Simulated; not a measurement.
**CuGaSe2: energy against strain**

CuGaSe2 (chalcopyrite, I-42d, 22.644 Å³/atom and stress up to 0.01 GPa in the relaxed cell, c along z) under a strain ε along a (axis x), the other axes held. PBE in a plane-wave DFT program (PAW, default set), 420 eV, 8×8×8 Γ-centred mesh, Fermi-Dirac smearing 0.05 eV; ions are relaxed, or left where forces stay under 0.02 eV/Å, within the symmetry of each cell.

Here s stands for strain and y for E less E0.

```csv
strain (%),E less E0 (meV/atom)
-1.50,1.36
-0.75,0.34
0.00,0.00
0.75,0.34
1.50,1.33
3.00,?
```

Problem. Fit y against s with a parabola, and predict the withheld value at s = 3.00.

Solution. Least squares gives y = 0.003 - 0.0080·s + 0.5968·s². Residuals (row less fit): 0.002, -0.005, -0.003, 0.007, -0.004; standard error 0.007 (degrees of freedom: 2). Twice the quadratic coefficient over the volume, 2 × 0.5968 meV × 10⁴ × 0.1602 / 22.644 Å³, is the elastic constant C11 = 84.5 ± 0.5 GPa (± standard error of the fit, which holds the terms cut off). At the withheld row, y = 0.003 - 0.0080 × 3.00 + 0.5968 × 3.00² = 5.350 meV/atom. The calculation gives 5.21 meV/atom, 0.140 meV/atom below the prediction (2.7 % of the range of y in the table). The row lies outside the fitted rows, so this is an extrapolation. From the scatter of the fitted rows alone, a prediction at this place has a standard error of 0.030 meV/atom, so the miss is 4.7 times that.

A polynomial of degree 3 through the 8 other runs of the series gives 5.21 there, so most of the miss is curvature that the fit leaves out. This level leaves no gap over 0.05 eV at strain -0.75, 0.00, 0.75 %. Rows are the converged runs of the series near zero and its far end; series whose fitted rows scatter by over a few per cent of the range, as at a crossing or softening among them, aren't shown in this form, nor equations of state whose B0' disagrees with the runs' pressures. Most that stay on the fit to the last digits aren't either.
